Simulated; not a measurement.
## Several settings converged on SiNi (R3, 8 atoms in the cell)

```
SiNi
1.0
    4.52621     0.00000     0.00000
    0.00000     4.52621     0.00000
    0.00000     0.00000     4.52621
Si Ni
4 4
Direct
  0.65317   0.15317   0.34683
  0.85321   0.85321   0.85321
  0.15317   0.34683   0.65317
  0.34683   0.65317   0.15317
  0.35050   0.85050   0.64950
  0.14950   0.14950   0.14950
  0.85050   0.64950   0.35050
  0.64950   0.35050   0.85050
```

Base method: LDA (PW92), default PAW files made with PBE (plane waves).

Base settings: basis.ecutwfc = 420 eV; kpoints.mp_grid.grid = 7 7 7; hamiltonian.xc = lda; hamiltonian.pseudopotentials = {kind: paw} (the program's default PAW files); scf.occupations.method = gaussian; scf.occupations.width = 0.1 eV.

The count of work is k-points × plane waves × bands × iterations; it is no time. Core times come from one kind of shared machine, to one figure; runs under 30 s give none.

**Shifted k-point meshes**

In this ladder: kpoints.mp_grid.shift = 0.5 0.5 0.5.

Only quantities that move along the ladder and can be compared are tabulated.

| kpoints.mp_grid.grid | free energy less the last step's (meV/atom) | pressure (GPa) | largest difference of a force vector from the last step's (eV/Å) | count of work / last |
|---|---|---|---|---|
| 1 1 1 | -1184.89 | -26.70 | 1.321 | 0.0031 |
| 3 3 3 | 23.35 | -12.20 | 0.062 | 0.013 |
| 5 5 5 | -3.08 | -11.79 | 0.007 | 0.050 |
| 7 7 7 | 0.49 | -11.74 | 0.001 | 0.13 |
| 9 9 9 | -0.09 | -11.75 | 0.001 | 0.27 |
| 14 14 14 | 0.00 | -11.75 | 0.000 | 1.0 |

Coarsest kpoints.mp_grid.grid that holds the forces within 0.02 eV/Å of the last step, with all finer ones: 5 5 5, at 0.050 of the last step's count of work; the step before is off by 0.062 eV/Å.

Coarsest kpoints.mp_grid.grid that holds the pressure within 0.5 GPa of the last step, with all finer ones: 3 3 3, at 0.013 of the last step's count of work; the step before is off by 15 GPa.

Coarsest kpoints.mp_grid.grid that holds the free energy within 1 meV/atom of the last step, with all finer ones: 7 7 7, at 0.13 of the last step's count of work; the step before is off by 3.1 meV/atom.

**The k-point mesh at a smearing width of 0.05 eV**

In this ladder: scf.occupations.width = 0.05 eV.

The second cell is the first with its lattice scaled by 0.98.

Only quantities that move along the ladder and can be compared are tabulated.

| kpoints.mp_grid.grid | free energy less the last step's (meV/atom) | energy of the compressed cell less the first (meV/atom) | pressure (GPa) | largest difference of a force vector from the last step's (eV/Å) | count of work / last | core time / last (rough) |
|---|---|---|---|---|---|---|
| 3 3 3 | 0.33 | -31.52 | -12.43 | 0.025 | 0.020 | – |
| 5 5 5 | 1.32 | -28.06 | -11.75 | 0.007 | 0.078 | – |
| 7 7 7 | 0.19 | -27.86 | -11.69 | 0.002 | 0.20 | 0.3 |
| 10 10 10 | 0.22 | -28.04 | -11.74 | 0.001 | 0.59 | 1.0 |
| 12 12 12 | 0.00 | -28.08 | -11.78 | 0.000 | 1.0 | 1 |

Coarsest kpoints.mp_grid.grid that holds the free energy within 0.5 meV/atom of the last step, with all finer ones: 7 7 7, at 0.20 of the last step's count of work and about 0.3 of the last step's time; the step before is off by 1.3 meV/atom.

Coarsest kpoints.mp_grid.grid that holds the forces within 0.02 eV/Å of the last step, with all finer ones: 5 5 5, at 0.078 of the last step's count of work; the step before is off by 0.025 eV/Å.

Coarsest kpoints.mp_grid.grid that holds the pressure within 0.2 GPa of the last step, with all finer ones: 5 5 5, at 0.078 of the last step's count of work; the step before is off by 0.65 GPa.

The energy difference between the two cells stays within 1 meV/atom of the last step's from 5 5 5 on, the total only from 7 7 7 on. At 5 5 5 most of the error is common to both cells and cancels. At 3 3 3 it does not: the difference is further off than the total, whose closeness to the last step there is chance.

**The mesh under tetrahedron occupations**

In this ladder: scf.occupations.method = tetrahedron; scf.occupations.width = default.

Only quantities that move along the ladder and can be compared are tabulated.

```csv
kpoints.mp_grid.grid,free energy less the last step's (meV/atom),pressure (GPa),largest difference of a force vector from the last step's (eV/Å),count of work / last
3 3 3,-9.49,-12.35,0.032,0.013
4 4 4,4.85,-11.58,0.012,0.031
5 5 5,2.13,-11.68,0.008,0.051
7 7 7,0.31,-11.68,0.002,0.13
14 14 14,0.00,-11.74,0.000,1.0
```

Coarsest kpoints.mp_grid.grid that holds the free energy within 1 meV/atom of the last step, with all finer ones: 7 7 7, at 0.13 of the last step's count of work; the step before is off by 2.1 meV/atom.

Coarsest kpoints.mp_grid.grid that holds the pressure within 0.2 GPa of the last step, with all finer ones: 4 4 4, at 0.031 of the last step's count of work; the step before is off by 0.60 GPa.

Coarsest kpoints.mp_grid.grid that holds the forces within 0.005 eV/Å of the last step, with all finer ones: 7 7 7, at 0.13 of the last step's count of work; the step before is off by 0.008 eV/Å.

On the base run: the starting cell comes from a database of computed structures (which also holds hypothetical and non-ambient phases and stackings), without a prior relaxation at this level. Its lattice was rescaled by up to half a per cent. One atom was moved a little off its site on purpose. Spin polarisation is off. In the base run, with a pressure of about -12 GPa the cell is away from its equilibrium volume at this level. The program's pressure includes its estimate of the finite-basis (Pulay) stress.

Keys are those of the program.
